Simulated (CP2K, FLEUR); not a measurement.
A CP2K input for a self-consistent single point of CaGaN (P4/nmm, 6 atoms in the cell) (DFT LDA (Pade form), GPW, DZVP-MOLOPT-SR-GTH basis, GTH-PADE potentials (GTH_POTENTIALS)):

```
&GLOBAL
  PROJECT cagan
  RUN_TYPE ENERGY_FORCE
  PRINT_LEVEL MEDIUM
&END GLOBAL
&FORCE_EVAL
  METHOD Quickstep
  STRESS_TENSOR ANALYTICAL
  &DFT
    BASIS_SET_FILE_NAME BASIS_MOLOPT
    POTENTIAL_FILE_NAME GTH_POTENTIALS
    &QS
      METHOD GPW
      EPS_DEFAULT 1E-10
    &END QS
    &MGRID
      CUTOFF 600
      REL_CUTOFF 50
      NGRIDS 5
    &END MGRID
    &SCF
      SCF_GUESS ATOMIC
      EPS_SCF 1E-6
      MAX_SCF 100
      ADDED_MOS 10
      &DIAGONALIZATION
        ALGORITHM STANDARD
      &END DIAGONALIZATION
      &MIXING
        METHOD BROYDEN_MIXING
        ALPHA 0.2
        NBUFFER 12
      &END MIXING
      &SMEAR ON
        METHOD GAUSSIAN
        SIGMA [eV] 0.136
      &END SMEAR
    &END SCF
    &KPOINTS
      SCHEME MONKHORST-PACK 8 8 4
      GAMMA_CENTERED T
    &END KPOINTS
    &XC
      &XC_FUNCTIONAL PADE
      &END XC_FUNCTIONAL
    &END XC
    &PRINT
      &MO
        EIGENVALUES T
        OCCUPATION_NUMBERS T
        NDIGITS 8
        FILENAME mo
        &EACH
          QS_SCF 0
        &END EACH
        ADD_LAST NUMERIC
      &END MO
      &MULLIKEN ON
      &END MULLIKEN
    &END PRINT
  &END DFT
  &SUBSYS
    &CELL
      A 3.57006000 0.00000000 0.00000000
      B 0.00000000 3.57006000 0.00000000
      C 0.00000000 0.00000000 7.51493000
      PERIODIC XYZ
    &END CELL
    &COORD
      SCALED
      Ca       0.50000000     0.00000000     0.64921000
      Ca       0.00000000     0.50000000     0.35079000
      Ga       0.00000000     0.50000000     0.91869000
      Ga       0.50000000     0.00000000     0.08131000
      N        0.00000000     0.50000000     0.67284000
      N        0.50000000     0.00000000     0.32716000
    &END COORD
    &KIND Ca
      BASIS_SET DZVP-MOLOPT-SR-GTH
      POTENTIAL GTH-PADE-q10
    &END KIND
    &KIND Ga
      BASIS_SET DZVP-MOLOPT-SR-GTH
      POTENTIAL GTH-PADE-q13
    &END KIND
    &KIND N
      BASIS_SET DZVP-MOLOPT-SR-GTH
      POTENTIAL GTH-PADE-q5
    &END KIND
  &END SUBSYS
  &PRINT
    &FORCES ON
    &END FORCES
    &STRESS_TENSOR ON
    &END STRESS_TENSOR
  &END PRINT
&END FORCE_EVAL
```

Q: Write the same calculation as an input for FLEUR.

A: One input that does it (others would too):

Input of the input generator:

```
scf CaGaN
&input film=f /
3.5700600000 0.0000000000 0.0000000000
0.0000000000 3.5700600000 0.0000000000
0.0000000000 0.0000000000 7.5149300000
1.8897261246
1.0 1.0 1.0

6
20 0.5000000000 -0.0000000000 0.6492100000
20 0.0000000000 0.5000000000 0.3507900000
31 0.0000000000 0.5000000000 0.9186900000
31 0.5000000000 0.0000000000 0.0813100000
7 -0.0000000000 0.5000000000 0.6728400000
7 0.5000000000 0.0000000000 0.3271600000

&comp jspins=1 /
&exco xctyp='vwn' /
&kpt div1=8 div2=8 div3=4 gamma=t /
&end /
```

```xml
<?xml version="1.0" encoding="UTF-8" standalone="no"?>
<fleurInput fleurInputVersion="0.39">
   <comment>
      scf CaGaN                                                                                           
   </comment>
   <calculationSetup>
      <cutoffs Kmax="4.8" Gmax="19.2" GmaxXC="19.2" numbands="0"/>
      <scfLoop itmax="100" minDistance="0.00001" maxIterBroyd="99" imix="Anderson" alpha="0.05" precondParam="0.0" spinf="2.0"/>
      <coreElectrons ctail="T" frcor="F" kcrel="0" coretail_lmax="0"/>
      <xcFunctional name="vwn" relativisticCorrections="F"/>
      <magnetism jspins="1"/>
      <soc l_soc="F" theta="0.0" phi="0.0" spav="F"/>
      <expertModes spex="0" secvar="F"/>
      <geometryOptimization l_f="T" forcealpha="1.0" forcemix="BFGS" epsdisp="0.00001" epsforce="0.00001"/>
      <ldaU l_linMix="F" mixParam="0.05" spinf="1.0"/>
   </calculationSetup>
   <cell>
      <bzIntegration valenceElectrons="56.0" mode="gauss" fermiSmearingEnergy="0.00499791">
         <kPointListSelection listName="default-1"/>
         <!-- k-points included here -->
         <xi:include xmlns:xi="http://www.w3.org/2001/XInclude" href="kpts.xml"> </xi:include>
      </bzIntegration>
      <!-- symmetry operations included here -->
      <xi:include xmlns:xi="http://www.w3.org/2001/XInclude" href="sym.xml"> </xi:include>
      <bulkLattice scale="1.0">
         <bravaisMatrix>
            <row-1>    6.7464356483894754     0.0000000000000000     0.0000000000000000</row-1>
            <row-2>    0.0000000000000000     6.7464356483894754     0.0000000000000000</row-2>
            <row-3>    0.0000000000000000     0.0000000000000000    14.2011595455402766</row-3>
         </bravaisMatrix>
      </bulkLattice>
   </cell>
   <atomSpecies>
      <species name="Calcium (Ca)" element="Ca" atomicNumber="20">
         <mtSphere radius="2.63" gridPoints="925" logIncrement="0.013"/>
         <atomicCutoffs lmax="10" lnonsphr="8"/>
         <electronConfig flipSpins="F">
            <coreConfig>(1s1/2) (2s1/2) (2p1/2) (2p3/2)</coreConfig>
            <valenceConfig>(3s1/2) (3p1/2) (3p3/2) (4s1/2)</valenceConfig>
         </electronConfig>
         <energyParameters s="4" p="4" d="3" f="4"/>
         <lo type="SCLO" l="0" n="3" eDeriv="0"/>
         <lo type="SCLO" l="1" n="3" eDeriv="0"/>
      </species>
      <species name="Gallium (Ga)" element="Ga" atomicNumber="31">
         <mtSphere radius="2.03" gridPoints="717" logIncrement="0.017"/>
         <atomicCutoffs lmax="8" lnonsphr="6"/>
         <electronConfig flipSpins="F">
            <coreConfig>(1s1/2) (2s1/2) (2p1/2) (2p3/2) (3s1/2) (3p1/2) (3p3/2)</coreConfig>
            <valenceConfig>(4s1/2) (3d3/2) (3d5/2) (4p1/2) (4p3/2)</valenceConfig>
            <stateOccupation state="(4p1/2)" spinUp="0.1666666666667" spinDown="0.1666666666667"/>
            <stateOccupation state="(4p3/2)" spinUp="0.3333333333333" spinDown="0.3333333333333"/>
         </electronConfig>
         <energyParameters s="4" p="4" d="3" f="4"/>
         <lo type="HELO" l="2" n="4" eDeriv="0"/>
      </species>
      <species name="Nitrogen (N)" element="N" atomicNumber="7">
         <mtSphere radius="1.15" gridPoints="407" logIncrement="0.025"/>
         <atomicCutoffs lmax="6" lnonsphr="4"/>
         <electronConfig flipSpins="F">
            <coreConfig>(1s1/2)</coreConfig>
            <valenceConfig>(2s1/2) (2p1/2) (2p3/2)</valenceConfig>
            <stateOccupation state="(2p1/2)" spinUp="0.5" spinDown="0.5"/>
            <stateOccupation state="(2p3/2)" spinUp="1.0" spinDown="1.0"/>
         </electronConfig>
         <energyParameters s="2" p="2" d="3" f="4"/>
      </species>
   </atomSpecies>
   <atomGroups>
      <atomGroup species="Calcium (Ca)">
         <relPos label="                   1">1.000/4.000 -1.000/4.000 -.3507900000</relPos>
         <relPos label="                   2">-1.000/4.000 1.000/4.000 .3507900000</relPos>
         <force calculate="T" relaxXYZ="TTT"/>
      </atomGroup>
      <atomGroup species="Gallium (Ga)">
         <relPos label="                   3">-1.000/4.000 1.000/4.000 -.0813100000</relPos>
         <relPos label="                   4">1.000/4.000 -1.000/4.000 .0813100000</relPos>
         <force calculate="T" relaxXYZ="TTT"/>
      </atomGroup>
      <atomGroup species="Nitrogen (N)">
         <relPos label="                   5">-1.000/4.000 1.000/4.000 -.3271600000</relPos>
         <relPos label="                   6">1.000/4.000 -1.000/4.000 .3271600000</relPos>
         <force calculate="T" relaxXYZ="TTT"/>
      </atomGroup>
   </atomGroups>
   <output dos="F" band="F" slice="F">
      <checks vchk="F" cdinf="F"/>
      <bandDOS minEnergy="-.5*Htr" maxEnergy="0.5*Htr" sigma="0.015" storeEVData="T"/>
      <vacuumDOS vacdos="F" integ="F" star="F" nstars="0" locx1="0.0" locy1="0.0" locx2="0.0" locy2="0.0" nstm="0" tworkf="0.0"/>
      <unfoldingBand unfoldBand="F" supercellX="1" supercellY="1" supercellZ="1"/>
      <plotting iplot="0" polar="F">
         <plot TwoD="T" vec1="  1.0  0.0  0.0" vec2="  0.0  1.0  0.0" vec3="  0.0  0.0  1.0" zero="  0.0  0.0  0.0" file="plot"/>
      </plotting>
      <chargeDensitySlicing numkpt="0" minEigenval="0.0" maxEigenval="0.0" nnne="0" pallst="F"/>
      <specialOutput eonly="F"/>
      <magneticCircularDichroism mcd="F" energyLo="-10.0" energyUp="0.0"/>
   </output>
  <!-- We include the file relax.xml here to enable relaxations (see documentation) -->
  <xi:include xmlns:xi="http://www.w3.org/2001/XInclude" href="relax.xml"> <xi:fallback/> </xi:include>
</fleurInput>
```

Basis, cutoffs, solver keys and any potentials are the target program's own. This input uses DFT, LDA (Vosko-Wilk-Nusair), all-electron FLAPW (FLEUR), scalar-relativistic valence. LDA parametrisations can differ slightly between programs.

The starting cell comes from a database of computed structures (which also holds hypothetical and non-ambient phases and stackings), without a prior relaxation at this level.
